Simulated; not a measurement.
Start from BaTiO3 in the cubic perovskite structure (space group Pm-3m, No. 221; a = 3.9346 Å). Axes: x, y, z lie along the cube axes.

All numbers come from DFT with LDA, PAW potentials and a 420 eV plane-wave cutoff, scalar-relativistic without spin-orbit coupling.

Before the change:

- Shortest interatomic distance = 1.967 Å

One thing is altered: uniaxial strain ε_zz = −1.80 %, all other strain components held at zero, cell fixed and atoms held by symmetry at their centrosymmetric sites.

Task: Predict the new energy relative to the base.

Result: The energy grows by 4.5 meV/atom.

Task: How does this affect the stress?

Result: The stress (xx, yy, zz, yz, xz, xy; compression positive) comes out as (2.24, 2.24, 6.87, 0.00, 0.00, 0.00) GPa.

Whether these cells are dynamically stable was not tested. The final runs are not spin-polarised. Many cubic perovskites are stable only at high temperature; tilts and polar distortions were not tested. This is not the structure that BaTiO3 has at room temperature and ambient pressure.
